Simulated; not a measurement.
Start of a relaxation of C49 TiSi2 (0 1 0) on Si0.5Ge0.5, ordered in pairs of (001) planes (0 0 1), P on 4 of 4 substrate sites at each interface (film strained to the substrate, started from cuts of the bulks and a machine-learned relaxation; slabs P8Ge16Si16 and Ti20Si40, which can lie off the formulas), prepared with a machine-learned potential:

```
CELL_PARAMETERS angstrom
      7.91567     0.00000    -0.00897
      0.00000     7.92656     0.00995
     -2.67187    -1.94512    28.08659
ATOMIC_POSITIONS crystal
  P  0.53914 0.13917 0.01286
  P  0.48188 0.60749 0.03585
  P  0.97939 0.95037 0.03504
  P  0.95218 0.43083 0.01883
  Ge 0.23695 0.02139 0.08177
  Ge 0.24845 0.53267 0.07847
  Ge 0.75617 0.03902 0.08095
  Ge 0.73989 0.53605 0.08184
  Ge 0.55902 0.06666 0.22969
  Ge 0.55888 0.56458 0.22961
  Ge 0.05985 0.06823 0.22928
  Ge 0.06026 0.56349 0.22980
  Ge 0.32753 0.07744 0.28323
  Ge 0.32818 0.57802 0.28335
  Ge 0.82889 0.07868 0.28309
  Ge 0.82840 0.57884 0.28295
  Ge 0.62076 0.11437 0.42884
  Ge 0.60768 0.62183 0.43417
  Ge 0.13698 0.11678 0.43368
  Ge 0.12572 0.60379 0.43194
  P  0.40043 0.19811 0.47560
  P  0.33658 0.57757 0.50113
  P  0.87232 0.09808 0.49322
  P  0.88445 0.60878 0.47613
  Si 0.26888 0.78725 0.13364
  Si 0.27234 0.29199 0.12960
  Si 0.77021 0.79798 0.13240
  Si 0.77257 0.29782 0.13178
  Si 0.53654 0.30293 0.17801
  Si 0.53697 0.80398 0.17947
  Si 0.04159 0.30524 0.17776
  Si 0.03506 0.80355 0.17994
  Si 0.34507 0.83960 0.33443
  Si 0.34856 0.34039 0.33382
  Si 0.85166 0.84025 0.33434
  Si 0.84641 0.34181 0.33371
  Si 0.61432 0.35807 0.38108
  Si 0.61394 0.85119 0.38011
  Si 0.11271 0.34653 0.38002
  Si 0.11526 0.85139 0.38319
  Ti 0.12476 0.45383 0.94794
  Ti 0.50943 0.65472 0.94986
  Ti 0.29527 0.07851 0.94881
  Ti 0.91309 0.88412 0.94767
  Ti 0.72046 0.26974 0.95223
  Ti 0.75480 0.53687 0.80564
  Ti 0.15578 0.73979 0.80568
  Ti 0.95149 0.14502 0.80458
  Ti 0.54997 0.94466 0.80571
  Ti 0.35638 0.34066 0.80488
  Si 0.04899 0.43501 0.78381
  Si 0.44873 0.63677 0.78319
  Si 0.24532 0.03723 0.78344
  Si 0.84524 0.83579 0.78654
  Si 0.64550 0.23690 0.78451
  Si 0.82426 0.58308 0.95807
  Si 0.20866 0.76623 0.94602
  Si 0.02532 0.17136 0.98743
  Si 0.60403 0.95985 0.95016
  Si 0.42580 0.37772 0.98406
  Si 0.88709 0.35498 0.87978
  Si 0.28868 0.55307 0.87624
  Si 0.08183 0.95550 0.87562
  Si 0.68325 0.75469 0.87557
  Si 0.48582 0.15698 0.88046
  Si 0.98533 0.64960 0.87900
  Si 0.38502 0.85280 0.87928
  Si 0.18496 0.24988 0.87605
  Si 0.78330 0.05550 0.87785
  Si 0.58836 0.44941 0.87980
  Ti 0.81768 0.31694 0.70527
  Ti 0.21808 0.51636 0.70601
  Ti 0.01562 0.91587 0.70957
  Ti 0.61445 0.71732 0.70523
  Ti 0.42396 0.11782 0.70585
  Ti 0.87403 0.59590 0.56448
  Ti 0.25064 0.78085 0.56546
  Ti 0.09494 0.15344 0.56506
  Ti 0.70638 0.98201 0.56309
  Ti 0.47475 0.35875 0.55663
  Si 0.78766 0.29270 0.55174
  Si 0.16489 0.46134 0.55475
  Si 0.96488 0.85415 0.52193
  Si 0.56271 0.68999 0.55575
  Si 0.38930 0.03707 0.53754
  Si 0.92270 0.62165 0.72901
  Si 0.32468 0.82268 0.72688
  Si 0.12727 0.22215 0.72621
  Si 0.72556 0.02080 0.72915
  Si 0.52641 0.42176 0.72694
  Si 0.99798 0.39079 0.63165
  Si 0.39686 0.59120 0.63026
  Si 0.19936 0.99103 0.63909
  Si 0.79953 0.79704 0.63608
  Si 0.60058 0.19258 0.63166
  Si 0.69297 0.49595 0.63276
  Si 0.09470 0.69506 0.63686
  Si 0.90401 0.09623 0.63544
  Si 0.49760 0.89825 0.63045
  Si 0.30367 0.29946 0.63336
```

Level of theory: PBE (plane waves to 420 eV, PAW). No spin–orbit coupling; the runs are not spin-polarised. Its k-point mesh 4×4×1, Fermi–Dirac width 0.05 eV.

Held fixed: cell quantities a, b, gamma; free forces relaxed under 0.04 eV/Å.

What does it relax into, and how much energy is released?

The energy falls by 3.994 eV, and the end has space group P1.

```
CELL_PARAMETERS angstrom
      7.91548     0.00007    -0.05536
      0.00001     7.92656     0.01347
     -2.83680    -1.93227    27.77063
ATOMIC_POSITIONS crystal
  P  0.55252 0.16650 0.02449
  P  0.50827 0.60794 0.03880
  P  0.97796 0.96244 0.03840
  P  0.92134 0.39731 0.02422
  Ge 0.26321 0.03092 0.06757
  Ge 0.24458 0.54826 0.06733
  Ge 0.75995 0.04490 0.08391
  Ge 0.76055 0.54233 0.08418
  Ge 0.55769 0.07100 0.22440
  Ge 0.56092 0.57043 0.22565
  Ge 0.06862 0.08594 0.22734
  Ge 0.07160 0.58090 0.22583
  Ge 0.33779 0.08975 0.28033
  Ge 0.33922 0.58729 0.28036
  Ge 0.82888 0.09142 0.27782
  Ge 0.83471 0.58956 0.27726
  Ge 0.65440 0.12266 0.42960
  Ge 0.63762 0.63706 0.43332
  Ge 0.14798 0.12686 0.42475
  Ge 0.12824 0.61457 0.42344
  P  0.41728 0.17649 0.47424
  P  0.30694 0.57385 0.49529
  P  0.92929 0.10312 0.47748
  P  0.90974 0.62452 0.47479
  Si 0.27377 0.80325 0.12429
  Si 0.27406 0.30206 0.11950
  Si 0.78005 0.80525 0.13280
  Si 0.78017 0.30499 0.13361
  Si 0.53322 0.31054 0.17417
  Si 0.53601 0.80492 0.17526
  Si 0.05791 0.31906 0.17474
  Si 0.05437 0.82572 0.17694
  Si 0.36071 0.84999 0.32973
  Si 0.35861 0.35020 0.33122
  Si 0.85573 0.85172 0.32874
  Si 0.84285 0.35426 0.32820
  Si 0.62440 0.37165 0.38174
  Si 0.62691 0.86186 0.37827
  Si 0.11262 0.35640 0.37296
  Si 0.12787 0.86300 0.37621
  Ti 0.11379 0.46919 0.95712
  Ti 0.50673 0.66487 0.95098
  Ti 0.30926 0.06295 0.95691
  Ti 0.91115 0.86420 0.95084
  Ti 0.70914 0.26443 0.95165
  Ti 0.75583 0.52955 0.80891
  Ti 0.15463 0.73063 0.80870
  Ti 0.95691 0.13157 0.80896
  Ti 0.55347 0.93196 0.80878
  Ti 0.35239 0.33037 0.80899
  Si 0.04597 0.42581 0.78711
  Si 0.44615 0.62561 0.78780
  Si 0.24665 0.02565 0.78696
  Si 0.84643 0.82596 0.78738
  Si 0.64665 0.22550 0.78789
  Si 0.81207 0.57353 0.96850
  Si 0.21976 0.77158 0.97909
  Si 0.01742 0.16093 0.98305
  Si 0.61952 0.96363 0.96889
  Si 0.42523 0.38357 0.98319
  Si 0.88294 0.34855 0.88193
  Si 0.28208 0.54859 0.88161
  Si 0.08270 0.94772 0.88154
  Si 0.68183 0.74776 0.88032
  Si 0.48198 0.14774 0.88190
  Si 0.98451 0.64641 0.88134
  Si 0.38005 0.84979 0.88136
  Si 0.18327 0.24880 0.88384
  Si 0.78368 0.04862 0.88074
  Si 0.58034 0.44702 0.88083
  Ti 0.81489 0.30716 0.70794
  Ti 0.21710 0.50660 0.70768
  Ti 0.01615 0.90692 0.70904
  Ti 0.61689 0.70603 0.70881
  Ti 0.41572 0.10802 0.70829
  Ti 0.86204 0.57054 0.56374
  Ti 0.26163 0.77520 0.56602
  Ti 0.05704 0.16960 0.56500
  Ti 0.65781 0.97113 0.56505
  Ti 0.46112 0.36735 0.55932
  Si 0.75633 0.26668 0.54403
  Si 0.14885 0.46632 0.54749
  Si 0.94043 0.86888 0.52409
  Si 0.56726 0.67585 0.52048
  Si 0.34919 0.05923 0.53979
  Si 0.92431 0.61176 0.72876
  Si 0.32477 0.81123 0.72883
  Si 0.12348 0.21212 0.72878
  Si 0.72323 0.01224 0.72899
  Si 0.52439 0.41171 0.72971
  Si 0.98702 0.38946 0.63590
  Si 0.38872 0.59042 0.63427
  Si 0.18721 0.99008 0.63596
  Si 0.78758 0.78761 0.63474
  Si 0.58837 0.18851 0.63469
  Si 0.68571 0.48831 0.63393
  Si 0.08734 0.69153 0.63529
  Si 0.88787 0.08780 0.63550
  Si 0.48952 0.88851 0.63554
  Si 0.28986 0.28950 0.63466
```
